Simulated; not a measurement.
## Point defects in NaF

The parent structure is a 16-atom supercell of NaF in the rock salt structure (space group Fm-3m, No. 225; a = 4.7016 Å) at its relaxed geometry.

One neutral defect a cell, atoms relaxed at fixed cell.

The values are results of PBE, scalar-relativistic without spin-orbit coupling, not measurements.

| variant | pressure | largest displacement of a host atom from its site in the perfect cell |
|---|---|---|
| perfect supercell | 0.0 GPa | – |
| K on a Na site, symmetric start | 3.3 GPa | 0.11 Å |
| Na on a F site (antisite; the added Na relaxed well off the site) | 7.7 GPa | 0.36 Å |
| F on a Na site (antisite) | 1.3 GPa | 0.15 Å |
| F vacancy | 1.7 GPa | 0.05 Å |
| Na interstitial (started 1.84 Å from the nearest host atom) | 9.1 GPa | 0.28 Å |

NaF itself is a non-magnetic insulator; a defect's magnetic state is the one reached from the starting moments. The cell is small, so the values are those of an ordered compound at a high defect concentration; dilute-limit values will differ. A case with no gap was solved on a k-mesh chosen for an insulator, which is coarse for it. Defects with a symmetric start kept the site's symmetry and may sit on a saddle; the others started slightly shaken. Starting moments died away, wholly or in part, for Na on a F site (antisite), F vacancy and Na interstitial (started 1.84 Å from the nearest host atom); another magnetic solution may exist.
